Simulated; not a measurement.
A 97-atom cell of Ag interstitial in alpha cristobalite, charge +1, off equilibrium (a step of a relaxation). All values below come from PBE, PAW (plane waves to 420 eV). 2×2×2 shifted k-points, no spin polarisation. The relaxation began from host sites, with small random moves. Other starts of this defect can end lower.

```
97
Lattice="10.166 0.000 0.000 0.000 10.166 0.000 0.000 0.000 14.198" Properties=species:S:1:pos:R:3 pbc="T T T"
Si     1.058     4.045     1.756
Si     1.518     1.486     0.002
Si     3.638     3.584     3.521
Si     4.055     1.038     5.320
O      0.469     1.330     5.840
O      1.247     0.483     1.250
O      1.349     3.014     0.558
O      2.045     3.773     3.067
O      3.010     1.334     6.544
O      3.778     2.068     4.084
O      3.851     4.609     4.780
O      4.582     3.873     2.253
Si     1.043     4.029     8.918
Si     1.500     1.463     7.112
Si     3.620     3.572    10.664
Si     4.053     1.032    12.431
O      0.495     1.228    12.968
O      1.205     0.459     8.329
O      1.323     3.015     7.637
O      2.093     3.740    10.101
O      3.043     1.318    13.671
O      3.780     2.049    11.187
O      3.864     4.604    11.886
O      4.613     3.846     9.405
Si     1.060     9.123     1.769
Si     1.514     6.583    -0.006
Si     3.592     8.681     3.537
Si     4.043     6.151     5.326
O      0.472     6.221     5.851
O      1.263     5.566     1.254
O      1.335     8.099     0.542
O      2.062     8.847     3.024
O      2.993     6.365     6.551
O      3.768     7.152     4.090
O      3.856     9.688     4.792
O      4.612     8.945     2.310
Si     1.024     9.097     8.892
Si     1.482     6.578     7.111
Si     3.592     8.666    10.650
Si     4.048     6.133    12.416
O      0.488     6.298    12.970
O      1.212     5.539     8.329
O      1.282     8.097     7.622
O      2.065     8.842    10.099
O      3.035     6.393    13.661
O      3.758     7.136    11.168
O      3.852     9.680    11.889
O      4.598     8.942     9.401
Si     6.114     4.062     1.711
Si     6.591     1.495    -0.008
Si     8.620     3.604     3.495
Si     9.089     1.057     5.316
O      5.566     1.236     5.871
O      6.307     0.504     1.252
O      6.415     3.031     0.506
O      7.107     3.808     2.993
O      8.110     1.322     6.573
O      8.827     2.108     4.099
O      8.922     4.618     4.764
O      9.699     3.881     2.322
Si     6.145     4.029     8.890
Si     6.580     1.497     7.117
Si     8.671     3.569    10.677
Si     9.135     1.034    12.440
O      5.581     1.214    12.950
O      6.313     0.480     8.349
O      6.416     3.029     7.635
O      7.155     3.757    10.126
O      8.122     1.309    13.679
O      8.861     2.046    11.195
O      8.957     4.599    11.894
O      9.690     3.827     9.418
Si     6.134     9.139     1.764
Si     6.585     6.607    -0.022
Si     8.675     8.700     3.525
Si     9.076     6.163     5.309
O      5.554     6.301     5.884
O      6.297     5.590     1.220
O      6.408     8.127     0.524
O      7.149     8.869     3.012
O      8.086     6.397     6.560
O      8.850     7.165     4.073
O      8.977     9.707     4.773
O      9.699     8.946     2.298
Si     6.131     9.125     8.894
Si     6.567     6.586     7.132
Si     8.665     8.662    10.670
Si     9.129     6.124    12.429
O      5.572     6.326    12.938
O      6.309     5.559     8.353
O      6.402     8.111     7.641
O      7.143     8.845    10.129
O      8.113     6.404    13.664
O      8.867     7.134    11.181
O      8.960     9.676    11.900
O      9.670     8.934     9.409
Ag     1.058     3.773     5.265
```

Q: Which atoms (counted from 1) feel the largest forces, and how much energy is released by the end of this relaxation?

A: 
```
atom     Fx    Fy     Fz  size (eV/Å)
----  -----  ----  -----  -----------
Si3   -0.44  0.19   0.43         0.64
Si51   0.18  0.07   0.46         0.49
Si15  -0.25  0.09  -0.35         0.44
```
Relaxation lowers the energy by 0.070 eV.
